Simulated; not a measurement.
A 82-atom cell of Te interstitial in hexagonal Ge2Sb2Te5 (Kooi stacking), charge 0, off equilibrium (a step of a relaxation). Method: PBE-D3(BJ), PAW (plane waves to 420 eV). 2×2×2 Γ-centred k-points, no spin polarisation. The relaxation began from host sites, with small random moves. Other starts of this defect can end lower.

```
82
Lattice="12.699 0.000 0.000 -6.350 10.998 0.000 0.000 0.000 16.831" Properties=species:S:1:pos:R:3 pbc="T T T"
Te    -0.001    -0.004     0.002
Te     0.002     2.445     3.339
Te     0.008     2.443     9.767
Te     1.956     1.275     6.966
Te     2.119     1.220    13.475
Ge    -0.008     2.443    15.143
Ge     2.106     1.224     1.694
Sb    -0.062    -0.018     5.314
Sb    -0.036     0.008    11.510
Te    -2.116     3.659    -0.013
Te    -2.118     6.104     3.340
Te    -2.119     6.114     9.762
Te    -0.003     4.891     7.070
Te    -0.004     4.887    13.486
Ge    -2.116     6.109    15.146
Ge    -0.001     4.883     1.694
Sb    -2.122     3.669     5.351
Sb    -2.118     3.663    11.486
Te    -4.232     7.337    -0.003
Te    -4.231     9.780     3.354
Te    -4.346     9.671     9.887
Te    -2.150     8.435     6.963
Te    -2.116     8.556    13.475
Ge    -4.238     9.772    15.130
Ge    -2.120     8.553     1.690
Sb    -4.272     7.298     5.312
Sb    -4.239     7.277    11.523
Te     4.231     0.005    -0.003
Te     4.226     2.446     3.350
Te     4.229     2.638     9.823
Te     6.491     1.309     6.960
Te     6.356     1.222    13.484
Ge     4.230     2.455    15.141
Ge     6.351     1.217     1.690
Sb     4.201     0.016     5.192
Sb     4.261     0.022    11.655
Te     2.119     3.669     0.000
Te     2.113     6.109     3.348
Te     2.110     6.111     9.767
Te     4.227     4.884     7.066
Te     4.234     4.894    13.491
Ge     2.116     6.110    15.130
Ge     4.235     4.886     1.692
Sb     2.102     3.711     5.317
Sb     2.086     3.698    11.515
Te     0.000     7.332     0.003
Te    -0.004     9.775     3.350
Te     0.165     9.725     9.855
Te     2.110     8.555     7.075
Te     2.122     8.554    13.493
Ge     0.009     9.777    15.141
Ge     2.119     8.557     1.700
Sb     0.024     7.310     5.325
Sb     0.011     7.295    11.512
Te     8.466    -0.002     0.005
Te     8.464     2.445     3.342
Te     8.468     2.442     9.766
Te    10.586     1.217     7.071
Te    10.591     1.223    13.496
Ge     8.473     2.449    15.134
Ge    10.588     1.224     1.700
Sb     8.506    -0.010     5.322
Sb     8.517     0.015    11.518
Te     6.346     3.666    -0.002
Te     6.342     6.112     3.339
Te     6.356     6.105     9.765
Te     8.463     4.892     7.071
Te     8.467     4.873    13.492
Ge     6.342     6.114    15.136
Ge     8.461     4.884     1.700
Sb     6.359     3.711     5.314
Sb     6.381     3.704    11.508
Te     4.237     7.325     0.011
Te     4.226     9.768     3.334
Te     4.232     9.781     9.760
Te     6.351     8.552     7.070
Te     6.344     8.552    13.491
Ge     4.234     9.777    15.133
Ge     6.336     8.552     1.695
Sb     4.230     7.335     5.353
Sb     4.236     7.335    11.477
Te     4.234     0.022     8.435
```

Task: Which atoms (counted from 1) feel the largest forces, and how much energy is released by the end of this relaxation?

Result: 
```csv
atom,Fx,Fy,Fz,size (eV/Å)
Te30,0.02,0.20,0.25,0.33
Te48,0.12,-0.20,0.22,0.32
Te22,0.07,-0.25,-0.14,0.30
Te21,-0.23,-0.04,0.16,0.28
Te4,-0.14,0.17,-0.17,0.28
Te31,0.17,0.09,-0.16,0.25
```
Relaxation lowers the energy by 0.26 eV.
